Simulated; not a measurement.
Zinc-blende GaN (lowered to I-4m2 by the stress), r2SCAN with spin-orbit coupling, rigid bands: Condition of this run: uniaxial stress along [001] of 4 GPa (compression positive) (the target of the relaxation). band gap 2.11 eV, N_c = 1.92e18 cm⁻³ and N_v = 1.85e19 cm⁻³ at 300 K, conductivity masses along z (a = (0.00, 2.27, 2.19) Å; b = (2.27, 0.00, 2.19) Å; c = (2.27, 2.27, 0.00) Å) of 0.181 mₑ (electrons) and 0.537 mₑ (holes). Take k_BT = 0.02585 eV.

Question: What thermal injection velocity √(2k_BT/πm) limits a ballistic channel along the direction named?

Answer: 1.26e7 cm/s for electrons and 7.34e6 cm/s for holes, a ratio of √(m_h/m_e) = 1.72, for dilute carriers.

Question: Find the intrinsic carrier density and the intrinsic Fermi level.

Answer: n_i = √(N_c N_v) exp(−E_g/2k_BT) = 5.96e18 × exp(−40.81) = 1.1e1 cm⁻³. The level lies (k_BT/2) ln(N_v/N_c) = 29 meV from mid-gap (positive towards the conduction band). Each 0.1 eV added to the gap lowers n_i by a factor of 6.9.

Question: What built-in voltage has an abrupt junction with N_A = 1e16 and N_D = 1e17 cm⁻³, all dopants ionised?

Answer: V_bi = E_g/e − (k_BT/e) ln(N_c N_v/(N_A N_D)) = 2.11 − 0.02585 × 10.48 = 1.84 V. It follows the computed gap one for one.

Rigid, parabolic bands with the computed gap; masses take one relaxation time for all states. Geometry: cell and atoms relaxed with PBEsol.
